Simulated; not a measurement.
Start of a relaxation of a free zigzag chain of Co atoms:

```yaml
crystal:
  lattice:
    - [12.50000, 0.00000, 0.00000]
    - [0.00000, 11.00000, 0.00000]
    - [0.00000, 0.00000, 3.74000]
  atoms:
    - { symbol: Co, position: [0.45160, 0.50000, 0.00000], spin: 2.0 }
    - { symbol: Co, position: [0.54840, 0.50000, 0.50000], spin: 2.0 }
```

Calculation: PBE (plane waves to 420 eV, PAW). Mesh 1×1×82. Collinear spin, started with parallel moments. One-dimensional cell, images about 11 Å apart. A hypothetical model. No Hubbard term is applied. Fermi–Dirac width 0.02 eV. Atoms and the period are free.

**Question.** What does it relax into, and how much energy is released?

**Answer.** The free energy falls by 1.001 eV a period.

```yaml
crystal:
  lattice:
    - [12.50000, 0.00000, 0.00000]
    - [0.00000, 11.00000, 0.00000]
    - [0.00000, 0.00000, 2.31208]
  atoms:
    - { symbol: Co, position: [0.42198, 0.50000, 0.00000] }
    - { symbol: Co, position: [0.57802, 0.50000, 0.50000] }
```
